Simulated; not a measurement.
The reference is HfO2 (space group P4_2/nmc, No. 137).

```
CELL_PARAMETERS angstrom
      3.60443     0.00000     0.00000
      0.00000     3.60443     0.00000
      0.00000     0.00000     5.26427
ATOMIC_POSITIONS crystal
  Hf 0.00000 0.00000 0.00000
  Hf 0.50000 0.50000 0.50000
  O  0.00000 0.50000 0.19324
  O  0.00000 0.50000 0.69324
  O  0.50000 0.00000 0.30676
  O  0.50000 0.00000 0.80676
```

The values are results of PBE (PAW; 420 eV plane waves; no spin-orbit coupling), not measurements.

One change was made to it. Results:

| quantity | base | after |
|---|---|---|
| electron mass | 1.0 mₑ along c, 0.88 mₑ across (at Γ) | 1.0 mₑ along c, 0.84 mₑ across (at Γ) |
| width of the top valence band | 0.94 eV | 0.98 eV |
| volume per atom | 11.40 Å³ | 11.09 Å³ |

Question: Name the change that was made.
A. pressure 10 GPa
B. pressure 5 GPa
C. pressure 1.5 GPa
D. pressure 0.3 GPa

Answer: B, pressure 5 GPa. For comparison, the electron mass in the other runs: pressure 10 GPa gives 1.0 mₑ along c, 0.80 mₑ across (at Γ); pressure 1.5 GPa gives 0.94 mₑ along c, 0.87 mₑ across (at Γ); pressure 0.3 GPa gives 1.0 mₑ along c, 0.88 mₑ across (at Γ). The lone dip along c at 1.5 GPa breaks the smooth trend and is probably numerical scatter, not an effect of pressure; the mass across c falls steadily.

Spin-orbit coupling, missing from the scalar runs, can matter with Hf. The levels and masses belong to the bands next to the band gap. Load acts through the strain it causes; cell and atoms are relaxed under it. Effective masses come from finite differences of ±0.01 Å⁻¹. Stability against distortions was not tested. No other phases were tried under pressure. This is not the structure that HfO2 has at room temperature and ambient pressure.
